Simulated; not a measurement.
# MgBr2: two layers a cell, second shifted by a/√3 one way, start P-3m1

Base system: MgBr₂ in the CdI2 type structure (space group P-3m1, No. 164; a = 3.7673 Å, c = 6.0589 Å; a model cell; layered, stacked along the Cartesian z axis).

Perturbation: the layers are restacked (two layers a cell, second shifted by a/√3 one way, start P-3m1; a/√3 is a third of the long diagonal of a hexagonal layer's cell, and shifts in brackets are in units of the in-plane vectors) and relaxed.

Computed with PBEsol-D3(BJ), spin-orbit coupling left out. Settings: 10×10×3 k-points, 0.05 eV Fermi–Dirac smearing, for the changed cell.

```csv
quantity,base,changed,shift
shortest interatomic distance,2.646 Å,2.645 Å,-0.001 Å
energy relative to the base (σ→0),0 meV/atom,+12 meV/atom,+12 meV/atom
band gap,4.26 eV,4.42 eV,+0.16 eV
```

Gaps are read on the SCF mesh and a high-symmetry path. Whether these cells are dynamically stable was not tested.
